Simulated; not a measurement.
A stack in vacuum: MoSe2 (2×2) on hBN (√7×√7), twisted by 199.1° (MoSe2 trigonal-prismatic (1H); layers strained to one cell).

Level of theory: PBE+D3(BJ) (plane waves to 420 eV, PAW). Scalar-relativistic, without spin–orbit coupling; the runs are not spin-polarised; PBE gaps are too small against experiment. Its k-point mesh 6×6×1, Fermi–Dirac width 0.01 eV. A dipole correction is on.

Predict its spacing, binding, gap and band alignment.


```
Quantity                                                                                                          Result
---------------------------------------------------------------------------------------------------  -------------------
gap between facing atomic planes                                                                                  3.40 Å
step of the vacuum level across the stack (top less bottom)                                                     +0.20 eV
in-plane strain of MoSe2 against the same sheet relaxed alone                                                     +1.1 %
interaction energy of the frozen layers                                                                     -19.5 meV/Å²
interaction energy without the D3 term at this geometry                                                      +4.2 meV/Å²
PBE gap over the mesh and listed points off it                                                                   1.44 eV
valence and conduction edges under the vacuum level of the lower face                                   5.13 and 3.69 eV
valence and conduction offsets, upper less lower, from the shift of the potential inside the sheets   +0.71 and -2.52 eV
pair of offsets from the separate layers' vacuum levels                                               +0.47 and -2.76 eV
alignment                                                                                            type I (straddling)
```
